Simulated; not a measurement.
AlAs (F-43m), r2SCAN with spin-orbit coupling, rigid bands: N_c = 1.77e19 cm⁻³ at 300 K and an electron conductivity mass of 0.330 mₑ.

Problem. For 1e17 electrons per cm³ at 300 K, place the Fermi level, estimate the Seebeck coefficient of a parabolic band with constant τ, and give mobility and conductivity for τ = 20 fs.

Solution. The level lies k_BT ln(N_c/n) = 0.134 eV below the conduction-band minimum. S ≈ −(k_B/e)[ln(N_c/n) + 5/2] = -661 μV/K, against -656 μV/K from the full bands (mean over directions). μ = eτ/m = 107 cm²/(V·s) and σ = neμ = 1.71 S/cm. τ is assumed, not computed.

Band transport and this doping are assumed; polarons and phonon drag are left out. Geometry: cell and atoms relaxed with PBEsol.
